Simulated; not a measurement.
## InSe with two functionals, pressure 7 GPa

Consider InSe (space group R3m, No. 160; a = 4.0369 Å, c = 24.9026 Å (hexagonal axes); layered, stacked along the Cartesian z axis).

(Cell as relaxed with PBE-D3(BJ).)

Levels (PAW, earlier PAW set): PBE-D3(BJ) (420 eV, no SOC); r2SCAN+rVV10 (500 eV, no spin-orbit coupling).

Each level relaxes its own structure.

```json
[
 {"base": "volume per atom", "PBE-D3(BJ)": "29.29 Å³", "r2SCAN+rVV10": "29.44 Å³"},
 {"base": "lattice parameter a", "PBE-D3(BJ)": "4.037 Å", "r2SCAN+rVV10": "4.020 Å"},
 {"base": "band gap", "PBE-D3(BJ)": "0.30 eV", "r2SCAN+rVV10": "0.80 eV"}
]
```

Modification: a hydrostatic pressure of 7 GPa.

| quantity | PBE-D3(BJ) | r2SCAN+rVV10 |
|---|---|---|
| c/a ratio | 6.084 | 6.119 |
| volume per atom | 25.08 Å³ | 25.32 Å³ |

PBE-D3(BJ)'s c/a ratio lies 0.035 below r2SCAN+rVV10's; PBE-D3(BJ)'s volume per atom lies 0.24 Å³ below r2SCAN+rVV10's (0.9 %). Neither level is exact; r2SCAN+rVV10 is the comparison here, not a measurement.

Load acts through the strain it causes; cell and atoms are relaxed under it. Whether these cells are dynamically stable was not tested. Competing high-pressure phases were not computed.
